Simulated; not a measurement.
## MoTe2: response to strain

The reference is MoTe2 (space group P6_3/mmc, No. 194; a = 3.434 Å, c = 13.329 Å; layered, stacked along the Cartesian z axis).

Strains are applied to the cell and any free atomic positions relax.

Computed with Kohn–Sham DFT with the PBEsol-D3(BJ) functional, run with PAW and 420 eV plane waves, no spin-orbit coupling.

```
case                      volume per atom  width of the top valence band  smallest direct gap
------------------------  ---------------  -----------------------------  -------------------
base                             22.69 Å³                        1.19 eV              0.79 eV
isotropic strain +0.60 %         23.10 Å³                        1.15 eV              0.87 eV
isotropic strain +1.20 %         23.51 Å³                        1.17 eV              0.96 eV
isotropic strain +1.80 %         23.94 Å³                        1.11 eV              1.04 eV
isotropic strain +2.40 %         24.36 Å³                        1.09 eV              1.01 eV
isotropic strain +3.00 %         24.79 Å³                        1.13 eV                  ___
```

Task: Fill in the withheld entry from the trend of the last rows.

Result: 
- isotropic strain +3.00 %, smallest direct gap: 0.98 eV

The width of the top valence band scatters by a few hundredths of an eV from row to row, so only its slight overall narrowing can be read from the table. With Te present, leaving out spin-orbit coupling can change the band edges. Whether these cells are dynamically stable was not tested.
